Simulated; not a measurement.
# Carrier properties of ZnS under load (space group P6_3mc)

Data:

```
ZnS
1.0
    3.69619     0.00000     0.00000
   -1.84809     3.20099     0.00000
    0.00000     0.00000     6.08435
Zn S
2 2
Direct
  0.33333   0.66667   0.00091
  0.66667   0.33333   0.50091
  0.33333   0.66667   0.37409
  0.66667   0.33333   0.87409
```

All values below come from r2SCAN with spin-orbit coupling, rigid bands (plane waves, PAW). Condition of this run: hydrostatic pressure of 6 GPa (compression positive) (the target of the relaxation). How the cell was made: cell and atoms relaxed with PBEsol, then loaded as said.

The band gap is 3.16 eV, the electron conductivity mass (300 K, dilute) comes out as 0.24 (x), 0.24 (y), 0.194 (z) mₑ and the hole conductivity mass (300 K, dilute) comes out as 0.94 (x), 0.94 (y), 1.42 (z) mₑ. The effective density of states N_c (300 K) is 2.5e18 cm⁻³, the effective density of states N_v (300 K) is 3.2e19 cm⁻³ and the density-of-states mass, electrons is 0.21 mₑ. The density-of-states mass, holes is 1.18 mₑ. The Seebeck coefficient, n-type 1e19 cm⁻³, 300 K is -123 μV/K and the Seebeck coefficient, p-type 1e19 cm⁻³, 300 K is 351 μV/K.

Rigid bands; masses and Seebeck coefficients take one relaxation time τ for all states and one kind of carrier; polarons and phonon drag are left out. Geometry: cell and atoms relaxed with PBEsol.

ZnS under load (space group P6_3mc) is not the form stable at room temperature and pressure; it is a metastable, high-pressure, high- or low-temperature or hypothetical form.
